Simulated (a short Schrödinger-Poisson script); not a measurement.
Structure: gated Al0.25Ga0.75N/GaN polarisation-induced gas, at 20 K.

```
layer       material  thickness (nm)  Na (cm⁻³)
-----  -------------  --------------  ---------
1      Al0.25Ga0.75N              10          -
2                GaN            6000       1e14
```

Constants are typed, rounded textbook-type inputs, not results; the design itself was drawn at random and stands for no fabricated device. Al0.25Ga0.75N: permittivity 9.35, conduction-band edge (eV) 0.336, gap (eV) 3.91, electron mass (mₑ) 0.23, Nv at 300 K (cm⁻³) 4.6e19. GaN: permittivity 9.5, conduction-band edge (eV) 0, gap (eV) 3.43, Nv at 300 K (cm⁻³) 4.6e19.

Channel valleys (confinement mass, in-plane density-of-states mass, number): Γ 0.2, 0.2, 1. At the gate the conduction-band edge of layer 1 lies 1.17 eV − eVg above the Fermi level of the channel; the field vanishes at the back. Sheet of polarisation charge: +1.2e13 e/cm² at 10 nm from the gate. The barrier under the gate holds no holes. Gaps are held at their typed values at every temperature. Mesh 0.08 nm at interfaces.

Solved with a short Schrödinger-Poisson script written for these runs: 1D Poisson equation in equilibrium, electrons quantum, Hartree (BenDaniel-Duke, 40 states a valley, the channel's in-plane mass for all, wave functions free to enter the barrier), parabolic valleys, classical holes, full ionisation, no traps, pinning or gate leakage.

The same stack at other levels of the model or other numerical settings:

| run | sheet density of all electrons at Vg = 0.5 V (cm⁻²) | sheet density of all electrons at Vg = -1 V (cm⁻²) | capacitance at Vg = 0.5 V (μF/cm²) | centroid of the channel electrons at Vg = 0.5 V (nm) | rough cost against the base |
|---|---|---|---|---|---|
| base | 8.66e12 | 1.84e12 | 0.760 | 1.96 | about 1 |
| electrons treated as classical, Boltzmann | 1.00e13 | 2.37e12 | 0.821 | 0.14 | 0.03 |
| electrons treated as classical, Fermi-Dirac | 8.71e12 | 1.99e12 | 0.730 | 1.66 | 0.1 |
| electrons treated as quantum, Hartree plus LDA exchange-correlation | 8.86e12 | 1.95e12 | 0.766 | 1.74 | 2 |
| mesh six times as coarse | 8.66e12 | 1.84e12 | 0.761 | 1.89 | 0.3 |
| one subband a valley | 8.63e12 | 1.84e12 | 0.754 | 1.66 | 0.4 |

The classical rows ignore confinement, and Boltzmann statistics overrate the density once the band edge passes the Fermi level.
